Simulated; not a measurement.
# A computed series for BaF2: pressure series

The reference is BaF2 (space group P6_3/mmc, No. 194; a cell from a computed database). This is the hexagonal Ni2In-type structure, known as a high-pressure form, and not the cubic fluorite phase that BaF2 takes at ambient pressure.

```
BaF2
1.0
    4.35767     0.00000     0.00000
   -2.17884     3.77385     0.00000
    0.00000     0.00000     5.99599
Ba F
2 4
Cartesian
  0.00000   2.51590   1.49900
  2.17884   1.25795   4.49699
  0.00000   0.00000   2.99799
  0.00000   0.00000   0.00000
  2.17884   1.25795   1.49900
  0.00000   2.51590   4.49699
```

Cell and atoms are relaxed at each pressure.

Levels (PAW): PBEsol (420 eV, no spin-orbit coupling); HSE06 (420 eV, no SOC).

Band gaps by level, all at the geometries relaxed with PBEsol:

```tsv
case	PBEsol	HSE06
base	5.98 eV	8.12 eV
pressure −2 GPa	6.03 eV	8.23 eV
pressure −1 GPa	6.04 eV	8.17 eV
pressure 0.3 GPa	5.97 eV	8.11 eV
pressure 0.7 GPa	5.95 eV	8.09 eV
pressure 3 GPa	5.86 eV	8.01 eV
pressure 7.5 GPa	5.77 eV	7.93 eV
pressure 10 GPa	5.74 eV	7.90 eV
```

Single points use the geometry relaxed with PBEsol. The hybrid gap comes from the SCF mesh plus the semilocal run's edge points and a few special points and is an upper bound. Load acts through the strain it causes; cell and atoms are relaxed under it. Stability against distortions was not tested. No other phases were tried under pressure.
